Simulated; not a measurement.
A structure of (Ru,Re) alloy cell ReRu3 (hexagonal close-packed start) off equilibrium:

```xyz
32
Lattice="1.3726 -7.1337 -4.3601 -1.3732 7.1345 -4.3616 6.8652 2.3777 4.3611" Properties=species:S:1:pos:R:3 pbc="T T T"
Ru     1.3570    -0.7890    -3.2813
Ru    -0.0167     1.5877    -3.2707
Re     1.3693    -5.5533    -3.2731
Ru     2.7547     6.3771    -3.2760
Ru     2.7290     1.5907    -3.2943
Re     2.7423     1.5836     1.0898
Ru     1.3429     3.9613    -3.2747
Ru     2.7524    -3.2094    -3.2662
Ru    -0.0043     6.3476    -3.2783
Ru     6.8568    -0.7993     1.0773
Re     5.4938     1.5863     1.1006
Ru     4.1323     3.9712    -3.2857
Ru     4.1197     3.9621     1.0897
Ru     4.1481    -0.7950    -3.2660
Re     5.4829     6.3394     1.1037
Ru     5.5143     1.5847    -3.2676
Ru     2.7863    -1.5874    -1.0837
Ru     1.3559     0.8024    -1.0781
Re     1.3737     0.7966    -5.4636
Ru     4.1347     5.5704    -1.0764
Ru     4.1358     0.7869    -1.0856
Ru     4.1155     0.8026    -5.4519
Ru     2.7301     3.1563    -1.0694
Ru     4.1329    -3.9658    -1.0948
Ru     2.7083    -1.5648    -5.4571
Ru     0.0086     3.1488    -5.4499
Ru     6.8468     0.7959     3.2769
Ru     5.5124     3.1611    -1.0855
Re     6.8728    -3.9655    -1.0863
Re     5.4877    -1.5877    -1.0972
Ru     1.3651    -3.9652    -5.4476
Re     6.8659     0.7913    -1.0848
```

All values below come from PBE (plane waves to 420 eV, PAW). Spin–orbit coupling is left out; the runs are not spin-polarised. Its k-point mesh 5×5×5, Fermi–Dirac width 0.05 eV.

What forces act on the atoms (eV/Å, in the order given), and what is the pressure?


```json
[
 {"atom": "Ru1", "Fx": "0.268", "Fy": "-0.101", "Fz": "0.240"},
 {"atom": "Ru2", "Fx": "0.320", "Fy": "-0.061", "Fz": "0.070"},
 {"atom": "Re3", "Fx": "-0.065", "Fy": "0.087", "Fz": "0.062"},
 {"atom": "Ru4", "Fx": "-0.119", "Fy": "-0.625", "Fz": "0.266"},
 {"atom": "Ru5", "Fx": "0.216", "Fy": "0.074", "Fz": "0.312"},
 {"atom": "Re6", "Fx": "0.122", "Fy": "0.341", "Fz": "-0.246"},
 {"atom": "Ru7", "Fx": "0.401", "Fy": "0.039", "Fz": "0.184"},
 {"atom": "Ru8", "Fx": "-0.091", "Fy": "0.583", "Fz": "-0.024"},
 {"atom": "Ru9", "Fx": "0.199", "Fy": "-0.203", "Fz": "-0.096"},
 {"atom": "Ru10", "Fx": "0.002", "Fy": "0.012", "Fz": "0.237"},
 {"atom": "Re11", "Fx": "0.118", "Fy": "0.007", "Fz": "-0.027"},
 {"atom": "Ru12", "Fx": "-0.229", "Fy": "-0.085", "Fz": "0.307"},
 {"atom": "Ru13", "Fx": "-0.069", "Fy": "-0.006", "Fz": "-0.164"},
 {"atom": "Ru14", "Fx": "-0.494", "Fy": "0.104", "Fz": "-0.107"},
 {"atom": "Re15", "Fx": "0.034", "Fy": "-0.018", "Fz": "-0.484"},
 {"atom": "Ru16", "Fx": "-0.399", "Fy": "0.013", "Fz": "0.021"},
 {"atom": "Ru17", "Fx": "-0.517", "Fy": "-0.104", "Fz": "-0.266"},
 {"atom": "Ru18", "Fx": "0.226", "Fy": "-0.202", "Fz": "-0.139"},
 {"atom": "Re19", "Fx": "-0.041", "Fy": "0.033", "Fz": "0.460"},
 {"atom": "Ru20", "Fx": "-0.285", "Fy": "-0.189", "Fz": "-0.086"},
 {"atom": "Ru21", "Fx": "-0.282", "Fy": "0.122", "Fz": "-0.253"},
 {"atom": "Ru22", "Fx": "0.116", "Fy": "-0.310", "Fz": "0.139"},
 {"atom": "Ru23", "Fx": "0.007", "Fy": "0.256", "Fz": "-0.419"},
 {"atom": "Ru24", "Fx": "-0.386", "Fy": "0.033", "Fz": "0.115"},
 {"atom": "Ru25", "Fx": "0.702", "Fy": "-0.486", "Fz": "0.113"},
 {"atom": "Ru26", "Fx": "-0.115", "Fy": "0.384", "Fz": "-0.069"},
 {"atom": "Ru27", "Fx": "0.315", "Fy": "-0.004", "Fz": "-0.188"},
 {"atom": "Ru28", "Fx": "-0.186", "Fy": "0.034", "Fz": "-0.108"},
 {"atom": "Re29", "Fx": "0.111", "Fy": "-0.086", "Fz": "-0.008"},
 {"atom": "Re30", "Fx": "-0.106", "Fy": "0.183", "Fz": "0.240"},
 {"atom": "Ru31", "Fx": "0.405", "Fy": "0.034", "Fz": "-0.093"},
 {"atom": "Re32", "Fx": "-0.179", "Fy": "0.143", "Fz": "0.009"}
]
```

Pressure: -3.84 GPa.
